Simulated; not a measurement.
Start from NbC in the rock salt structure (space group Fm-3m, No. 225; a = 4.482 Å; relaxed with 0.1 eV smearing). Axes: x, y, z lie along the cube axes.

Level of theory: DFT with r2SCAN, PAW potentials and a 500 eV plane-wave cutoff, spin-orbit coupling left out.

Strains are applied to the cell and any free atomic positions relax; under biaxial strain the out-of-plane vector relaxes too.

One change was made to it. Results:

The energy rises by 20 meV/atom; the shortest interatomic distance drops by 0.018 Å (2.241 Å → 2.223 Å).

Which of these changes matches the shifts?
(A) uniaxial strain ε_zz = −5.31 %
(B) strain tensor (xx, yy, zz, yz, xz, xy) = (+1.42, +2.03, −0.82, −0.04, +0.21, −1.53) %
(C) biaxial strain −4.12 %, plane normal [111], relaxed out of plane
(D) biaxial strain −0.92 %, plane normal [110], relaxed out of plane

B, strain tensor (xx, yy, zz, yz, xz, xy) = (+1.42, +2.03, −0.82, −0.04, +0.21, −1.53) %. For comparison, the energy relative to the base in the other runs: biaxial strain −4.12 %, plane normal [111], relaxed out of plane gives +79 meV/atom; uniaxial strain ε_zz = −5.31 % gives +81 meV/atom; biaxial strain −0.92 %, plane normal [110], relaxed out of plane gives +4.0 meV/atom.

Stability against distortions was not tested. All final runs are without spin polarisation. An odd electron count without spin: NbC.
